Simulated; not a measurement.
The parent structure is Ti in the hcp (Mg type) structure (space group P6_3/mmc, No. 194; a = 2.936 Å, c = 4.636 Å). Axes: x lies along a and z along c of the hexagonal cell.

Calculations: r2SCAN (plane waves to 500 eV, PAW, spin-orbit coupling left out).

Strains are applied to the cell and any free atomic positions relax; under biaxial strain the out-of-plane vector relaxes too.

One change was made to it. Results:

```csv
quantity,base,after
volume per atom,17.30 Å³,16.44 Å³
"pressure (mean of the normal stresses, compression positive)",0.0 GPa,6.6 GPa
band gap,zero,zero
```

Q: What was done to the base?
A. biaxial strain −4.16 %, plane normal [001], relaxed out of plane
B. strain tensor (xx, yy, zz, yz, xz, xy) = (−0.95, −0.45, +0.19, +0.62, +0.64, +0.56) %
C. uniaxial strain ε_zz = −1.63 %

A: A, biaxial strain −4.16 %, plane normal [001], relaxed out of plane. For comparison, the pressure in the other runs: uniaxial strain ε_zz = −1.63 % gives 2.0 GPa; strain tensor (xx, yy, zz, yz, xz, xy) = (−0.95, −0.45, +0.19, +0.62, +0.64, +0.56) % gives 1.5 GPa.

Without a gap, meshes like the base's 18×18×10 leave anisotropic stresses uncertain by several tenths of a GPa, and small strain energies with them. No phonon test of stability was made. The final runs are not spin-polarised.

The program is a code for electronic structure.
